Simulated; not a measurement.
Worked sum: energy of the reaction between neutral defects in C (diamond, Fd-3m)

Consider the energy of the reaction between neutral defects in C (diamond, Fd-3m). Reaction: cell B → cell A + 1/2 H2 (gas). The sign is products less reactants.

A: a supercell of 216 sites of C (diamond, Fd-3m) with B on a C site (1 H at 1.20 Å and 4 C at 1.54–1.85 Å); H off the lattice sites (1 C at 1.15 Å and 1 B at 1.20 Å); the closest two of these centres are 1.2 Å apart; spin state with PBE: run without spin.

B: a supercell of 216 sites of C (diamond, Fd-3m) with B on a C site (1 H at 1.23 Å and 4 C at 1.58–1.67 Å); H off the lattice sites (1 B at 1.23 Å and 2 C at 1.34 Å); H off the lattice sites (1 B at 1.42 Å and 2 C at 1.45 Å); the closest two of these centres are 1.2 Å apart, the farthest 2.6 Å; an odd number of electrons; spin state with PBE: net moment 1.0 μB a cell.

Setting: static, neutral cells (PAW) whose structures rest at the PBE level. The program runs with its PAW set soft_1. Other levels take these structures. The lattices are those relaxed with PBE, so at other levels the solids can be strained, which adds to the spread. Larger cells are relaxed from a start prepared with the learned potential CHGNet, on a coarser mesh till forces fall under 0.03 eV/Å, which some starts already meet. A dispersion term (D3(BJ), or D4 for r2SCAN) was computed beside these levels and is taken off wherever the name lacks it. Spin states are those reached from the starting moments, not proven ground states. Cell A has symmetry Cm and got no random move, so less symmetric positions, which may lie lower, weren't tried. Cell B has symmetry Cmm2 and got no random move, so less symmetric positions, which may lie lower, weren't tried.

Total energies of the cells in eV, at zero smearing width. They compare only within one column; the weights balance every element.

| cell | atoms | weight | r2SCAN | r2SCAN+D4 |
|---|---|---|---|---|
| A: C:B_C + H_i | 217 | +1 | -54253.45279 | -54272.53227 |
| B: C:B_C + 2 H_i | 218 | −1 | -54263.20113 | -54282.33547 |
| H2 (gas) | 2 | +1/2 | -31.88931 | -31.88983 |

r2SCAN: (-54253.45279) − (-54263.20113) + 1/2 × (-31.88931) = -6.196 eV.

r2SCAN+D4: (-54272.53227) − (-54282.33547) + 1/2 × (-31.88983) = -6.142 eV.

What follows from the r2SCAN value: Per mole of the reaction as written, -6.196 eV × 96.485 = -597.8 kJ.
